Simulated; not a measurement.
# alpha cristobalite (1 0 1) on kappa Ga2O3 (0 0 1) (film strained to the substrate, started from cuts of the bulks and a machine-learned relaxation; slabs Ga32O48 and Si10O20, both on their formulas)

A periodic stack without vacuum, alpha cristobalite (1 0 1) on kappa Ga2O3 (0 0 1) (film strained to the substrate, started from cuts of the bulks and a machine-learned relaxation; slabs Ga32O48 and Si10O20, both on their formulas): substrate slab Ga32O48, film Si10O20, surface cells [[0, 1], [-1, 0]] and [[0, 1], [-1, 0]], film strained by +0.7 and +0.8 %, outermost planes Ga/O and OSi/OSi as cut, which need not be the usual terminations.

The start was prepared with a machine-learned potential, and the result is one local minimum, with the in-plane cell held and forces under 0.04 eV/Å; the film can end far from its bulk form. Here the interfaces hold O–O bonds (mean 1.36 Å) and Ga–Si bonds besides the Ga–O and Si–O bonds of a fully oxidised interface, so this is a defective interface and not a model of the ideal one.

Level of theory: PBE (plane waves to 420 eV, PAW). No spin–orbit coupling; the runs are not spin-polarised; PBE gaps are too small against experiment. Its k-point mesh 3×5×1, Fermi–Dirac width 0.05 eV.

| Property | Value |
|---|---|
| interface area | 45.0 Å² |
| period | 30.75 Å |
| heights between the nearest atoms of the two slabs at the two interfaces | 0.15 and -0.09 Å |
| Ga–Si contacts across the interfaces within 1.22 times the sum of covalent radii | 3, mean 2.48 Å |
| Ga–O contacts across the interfaces within 1.22 times the sum of covalent radii | 2, mean 1.94 Å |
| O–Si contacts across the interfaces within 1.22 times the sum of covalent radii | 2, mean 1.64 Å |
| O–O contacts across the interfaces within 1.22 times the sum of covalent radii | 2, mean 1.36 Å |
| two interfaces | unlike, so that offsets are their mean |

```
CELL_PARAMETERS angstrom
      8.79873    -0.00014    -0.08411
     -0.00034     5.11778    -0.03992
     -0.29535    -1.94426    30.77483
ATOMIC_POSITIONS crystal
  Ga 0.05962 0.80908 0.27721
  Ga 0.50667 0.31055 0.27728
  Ga 0.69448 0.80161 0.27968
  Ga 0.86958 0.29950 0.27970
  O  0.86659 0.96883 0.31342
  O  0.70241 0.46550 0.31259
  O  0.02182 0.52315 0.31646
  O  0.54802 0.01936 0.31516
  O  0.20349 0.99062 0.31747
  O  0.36112 0.48921 0.31683
  Ga 0.67561 0.17851 0.97038
  Ga 0.19209 0.96897 0.04716
  Ga 0.85090 0.61635 0.07840
  Ga 0.65194 0.12874 0.05187
  O  0.66985 0.78176 0.07889
  O  0.85646 0.26735 0.08068
  O  0.33265 0.81332 0.08944
  O  0.17973 0.27632 0.08983
  O  0.02813 0.80624 0.08687
  O  0.51045 0.29357 0.09259
  Ga 0.53614 0.63265 0.12083
  Ga 0.00019 0.14711 0.12483
  Ga 0.18634 0.63423 0.12411
  Ga 0.35788 0.14501 0.12699
  O  0.35660 0.51521 0.15933
  O  0.18319 0.02378 0.16213
  O  0.50945 0.95198 0.16201
  O  0.02885 0.48250 0.15860
  O  0.69450 0.49188 0.16198
  O  0.85058 0.98520 0.16059
  Ga 0.86944 0.66650 0.18562
  Ga 0.67562 0.16094 0.18269
  Ga 0.38159 0.77016 0.21350
  Ga 0.17979 0.26621 0.21602
  O  0.19724 0.62550 0.23513
  O  0.36368 0.12421 0.23658
  O  0.87072 0.62776 0.24450
  O  0.69214 0.12519 0.24263
  O  0.53703 0.61834 0.24501
  O  0.02235 0.11962 0.24536
  Ga 0.02672 0.05624 0.58216
  Ga 0.52927 0.51358 0.57758
  Ga 0.68820 0.00928 0.58465
  Ga 0.87081 0.51573 0.61695
  O  0.86106 0.15385 0.61948
  O  0.68458 0.69076 0.61229
  O  0.91630 0.66927 0.67167
  O  0.54544 0.24090 0.62372
  O  0.17908 0.02993 0.63983
  O  0.27244 0.71461 0.65008
  Ga 0.38484 0.83680 0.33710
  Ga 0.18652 0.33696 0.33881
  Ga 0.89142 0.73652 0.36870
  Ga 0.69004 0.23483 0.36754
  O  0.71019 0.89942 0.38961
  O  0.87559 0.39642 0.38976
  O  0.38184 0.91225 0.39615
  O  0.19354 0.40044 0.39921
  O  0.04593 0.90547 0.40247
  O  0.53657 0.41577 0.39623
  Ga 0.56461 0.75186 0.43081
  Ga 0.01888 0.25296 0.43163
  Ga 0.21374 0.76143 0.43422
  Ga 0.38489 0.26593 0.43241
  O  0.38487 0.61167 0.46278
  O  0.23248 0.09588 0.46841
  O  0.53427 0.08679 0.46862
  O  0.06697 0.57756 0.47704
  O  0.72125 0.61838 0.46884
  O  0.88306 0.12782 0.47278
  Ga 0.89387 0.79072 0.49157
  Ga 0.69951 0.28980 0.48926
  Ga 0.36842 0.02199 0.52071
  Ga 0.17078 0.54061 0.53576
  O  0.19164 0.89501 0.55057
  O  0.35163 0.36763 0.54681
  O  0.87695 0.84957 0.55027
  O  0.67924 0.30473 0.54772
  O  0.51397 0.84252 0.55136
  O  0.04008 0.41943 0.57602
  Si 0.24419 0.34460 0.70565
  Si 0.77135 0.75490 0.70141
  Si 0.79497 0.88936 0.80152
  Si 0.57510 0.25454 0.67676
  O  0.40777 0.21886 0.69920
  O  0.11609 0.14261 0.67666
  O  0.83512 0.79643 0.75200
  O  0.24771 0.66401 0.69200
  O  0.63841 0.52979 0.69915
  O  0.18539 0.36289 0.75462
  O  0.68380 0.02607 0.69236
  O  0.61366 0.88187 0.80989
  Si 0.94202 0.41091 0.84422
  Si 0.44501 0.83605 0.82767
  Si 0.45816 0.92325 0.93244
  Si 0.25966 0.32721 0.80343
  O  0.12487 0.38155 0.83803
  O  0.85126 0.18983 0.81389
  O  0.43744 0.88143 0.87980
  O  0.88613 0.70177 0.83387
  O  0.39661 0.53528 0.81281
  O  0.91084 0.38289 0.89570
  O  0.32507 0.03210 0.80513
  O  0.29852 0.78663 0.95044
  Si 0.13448 0.84085 0.97117
  Si 0.92666 0.33269 0.94667
  O  0.47330 0.23404 0.95001
  O  0.62035 0.81417 0.95136
  O  0.01945 0.58740 0.97344
  O  0.04370 0.08273 0.95195
```
